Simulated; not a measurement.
Consider this model of amorphous IGZO (In$_{7}$Ga$_{9}$Zn$_{12}$O$_{35}$).

```yaml
crystal:
  lattice:
    - [9.23458, 0.00000, 0.00000]
    - [0.00000, 9.23458, 0.00000]
    - [0.00000, 0.00000, 9.23458]
  atoms:
    - { symbol: In, position: [0.21629, 0.08418, 0.90551] }
    - { symbol: In, position: [0.03955, 0.14466, 0.61799] }
    - { symbol: In, position: [0.96971, 0.84407, 0.50631] }
    - { symbol: In, position: [0.32011, 0.94287, 0.47216] }
    - { symbol: In, position: [0.01576, 0.17820, 0.23165] }
    - { symbol: In, position: [0.85042, 0.00957, 0.89945] }
    - { symbol: In, position: [0.13953, 0.73620, 0.80567] }
    - { symbol: Ga, position: [0.41277, 0.58536, 0.98582] }
    - { symbol: Ga, position: [0.67876, 0.09918, 0.24407] }
    - { symbol: Ga, position: [0.36817, 0.24959, 0.21894] }
    - { symbol: Ga, position: [0.66946, 0.09402, 0.61259] }
    - { symbol: Ga, position: [0.28067, 0.63597, 0.31279] }
    - { symbol: Ga, position: [0.60137, 0.32585, 0.83113] }
    - { symbol: Ga, position: [0.06322, 0.51532, 0.07500] }
    - { symbol: Ga, position: [0.76559, 0.65342, 0.78104] }
    - { symbol: Ga, position: [0.57775, 0.45736, 0.23275] }
    - { symbol: Zn, position: [0.06606, 0.83563, 0.14943] }
    - { symbol: Zn, position: [0.62573, 0.77923, 0.45555] }
    - { symbol: Zn, position: [0.89442, 0.58647, 0.30637] }
    - { symbol: Zn, position: [0.40659, 0.91242, 0.13783] }
    - { symbol: Zn, position: [0.25552, 0.37754, 0.79772] }
    - { symbol: Zn, position: [0.72336, 0.77502, 0.12848] }
    - { symbol: Zn, position: [0.43209, 0.61147, 0.62894] }
    - { symbol: Zn, position: [0.74756, 0.36261, 0.50575] }
    - { symbol: Zn, position: [0.07008, 0.51381, 0.56212] }
    - { symbol: Zn, position: [0.92539, 0.37148, 0.82196] }
    - { symbol: Zn, position: [0.38049, 0.29723, 0.53482] }
    - { symbol: Zn, position: [0.52105, 0.88291, 0.80720] }
    - { symbol: O, position: [0.56965, 0.26004, 0.16397] }
    - { symbol: O, position: [0.81215, 0.78813, 0.35766] }
    - { symbol: O, position: [0.07084, 0.90421, 0.94678] }
    - { symbol: O, position: [0.66998, 0.13661, 0.82569] }
    - { symbol: O, position: [0.41162, 0.72272, 0.44315] }
    - { symbol: O, position: [0.00323, 0.18114, 0.85764] }
    - { symbol: O, position: [0.53016, 0.94700, 0.59928] }
    - { symbol: O, position: [0.09697, 0.49809, 0.87697] }
    - { symbol: O, position: [0.37140, 0.70237, 0.82616] }
    - { symbol: O, position: [0.84693, 0.06242, 0.13006] }
    - { symbol: O, position: [0.94059, 0.35406, 0.59895] }
    - { symbol: O, position: [0.94810, 0.67532, 0.68458] }
    - { symbol: O, position: [0.74744, 0.46614, 0.86838] }
    - { symbol: O, position: [0.71092, 0.50496, 0.36553] }
    - { symbol: O, position: [0.37973, 0.14526, 0.38979] }
    - { symbol: O, position: [0.16479, 0.88943, 0.63287] }
    - { symbol: O, position: [0.63408, 0.65256, 0.63470] }
    - { symbol: O, position: [0.09125, 0.64144, 0.39768] }
    - { symbol: O, position: [0.27582, 0.47351, 0.60705] }
    - { symbol: O, position: [0.06798, 0.05137, 0.41121] }
    - { symbol: O, position: [0.24720, 0.60127, 0.10801] }
    - { symbol: O, position: [0.74133, 0.15738, 0.42599] }
    - { symbol: O, position: [0.57604, 0.30350, 0.62580] }
    - { symbol: O, position: [0.85660, 0.99604, 0.65391] }
    - { symbol: O, position: [0.25598, 0.18666, 0.69840] }
    - { symbol: O, position: [0.24555, 0.85436, 0.25456] }
    - { symbol: O, position: [0.93463, 0.67639, 0.10440] }
    - { symbol: O, position: [0.21160, 0.20151, 0.10739] }
    - { symbol: O, position: [0.71591, 0.81312, 0.90477] }
    - { symbol: O, position: [0.41059, 0.98721, 0.95030] }
    - { symbol: O, position: [0.58944, 0.91943, 0.23299] }
    - { symbol: O, position: [0.98283, 0.39842, 0.21328] }
    - { symbol: O, position: [0.56589, 0.61731, 0.10990] }
    - { symbol: O, position: [0.38386, 0.43872, 0.30850] }
    - { symbol: O, position: [0.43069, 0.39388, 0.91729] }
```

Calculation: PBE, scalar-relativistic without spin-orbit coupling (plane waves to 420 eV, PAW). Neutral PBE cell, which sets geometry, pressure and energy: sampling: a 2×2×2 Γ-centred mesh; Fermi-Dirac width 0.02 eV; no spin polarisation. The usual formal charges leave 2 electrons over, so the level spacing at the Fermi energy parts defect or band states and needn't be the band gap.

It comes from a melt-quench run on a machine-learned potential (CHGNet), relaxed afterwards by DFT. O atoms were pushed apart under 1.9 Å during the dynamics, to hinder bonds among them. The hot cell started wider than the set density and was brought back towards it in steps. It is the lowest in DFT energy of 4 quenches. It is a model cell: composition and starting density were chosen by hand, and all elements were melted together. No dispersion term was used. Its density started from a set value of 5.85 and ended at 5.85 g/cm³. The simulated quench (nominally 260 K/ps over its main leg) is rapid and tends to freeze in more defects than a deposited or slowly cooled glass has. A cell of this size samples the disorder only roughly. The volume was held where the preparation left it.

Problem. Give the pressure, the energy against reference phases and the spacing of the highest filled and lowest empty levels.

Solution. 
```json
{
  "Pressure on a 2×2×2 Γ-centred mesh": "4.12 GPa",
  "Largest force and stress component on that mesh (the relaxation ran on the zone centre alone)": "0.15 eV/Å and 4.6 GPa",
  "Energy relative to spinel ZnGa2O4 + bixbyite In2O3 + wurtzite ZnO + tetragonal indium (lowest mix at this level among the phases computed, not always the ambient ones)": "0.167 eV/atom",
  "Level spacing at the Fermi energy on a 2×2×2 Γ-centred mesh (PBE)": "within the smearing (under twice its width)"
}
```

Problem. At PBE and the zone centre, how localised are the states just below and above the Fermi level (participation number: the atoms over which a state spreads)?

Solution. The highest filled state is spread over 58.1 atoms' worth, largest on In5, with weights by element (charge in smoothed Voronoi cells) O 0.51, Zn 0.19, In 0.17. The lowest empty state is spread over 22.4 atoms' worth, largest on In7, with weights by element (charge in smoothed Voronoi cells) O 0.58, In 0.25, Zn 0.10.

The spare electrons fill defect levels or the bottom of the conduction band, and the levels at the Fermi energy are partly filled.

Cut-offs for bonds: In-In 3.12 Å, In-Ga 2.90 Å, In-Zn 2.90 Å, In-O 2.78 Å, Ga-Ga 2.68 Å, Ga-Zn 2.68 Å, Ga-O 2.30 Å, Zn-Zn 2.68 Å, Zn-O 2.56 Å, O-O 1.58 Å. Two cations that share two anions don't count as bonded, nor two that share one unless they lie closer than In-In 3.04 Å, In-Ga 2.82 Å, In-Zn 2.82 Å, Ga-Ga 2.61 Å, Ga-Zn 2.61 Å, Zn-Zn 2.61 Å.
